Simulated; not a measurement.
# GaN (R3m): band-edge transport data

Input:

```
CELL_PARAMETERS angstrom
      0.03753     2.24800     2.24800
      2.24800     0.03753     2.24800
      2.24800     2.24800     0.03753
ATOMIC_POSITIONS crystal
  Ga 0.00134 0.00134 0.00134
  N  0.24866 0.24866 0.24866
```

Level of theory: PBE with spin-orbit coupling, rigid bands (plane waves, PAW). Condition of this run: biaxial stress in (111) of 8 GPa (compression positive) (the target of the relaxation). How the cell was made: cell and atoms relaxed with PBEsol, then loaded as said.

| Quantity | Result |
|---|---|
| band gap | 1.84 eV |
| electron conductivity mass (300 K, dilute) | 0.182 mₑ |
| hole conductivity mass (300 K, dilute) | 0.84 mₑ |
| effective density of states N_c (300 K) | 1.9e18 cm⁻³ |
| effective density of states N_v (300 K) | 6.7e19 cm⁻³ |
| density-of-states mass, electrons | 0.179 mₑ |
| density-of-states mass, holes | 1.93 mₑ |
| Seebeck coefficient, n-type 1e19 cm⁻³, 300 K | -106 μV/K |
| best n-type power factor at 300 K for τ = 10 fs (along the Cartesian axes x, y and z, which are equivalent here, not along or across [111]; densities from 1e16 to 1e21 cm⁻³ tried, whether or not they can be reached) | 1.63 μW/(cm·K²) at 1e19 cm⁻³ |
| Seebeck coefficient, p-type 1e19 cm⁻³, 300 K | 389 μV/K |
| best p-type power factor at 300 K for τ = 10 fs (along the Cartesian axes x, y and z, which are equivalent here, not along or across [111]; densities from 1e16 to 1e21 cm⁻³ tried, whether or not they can be reached) | 14.8 μW/(cm·K²) at 3e20 cm⁻³ |

Rigid bands; masses and Seebeck coefficients take one relaxation time τ for all states and one kind of carrier; polarons and phonon drag are left out. Geometry: cell and atoms relaxed with PBEsol.

This cell is zinc-blende GaN, whose symmetry the biaxial stress lowers to R3m. The form stable at room temperature and pressure is wurtzite (space group No. 186).
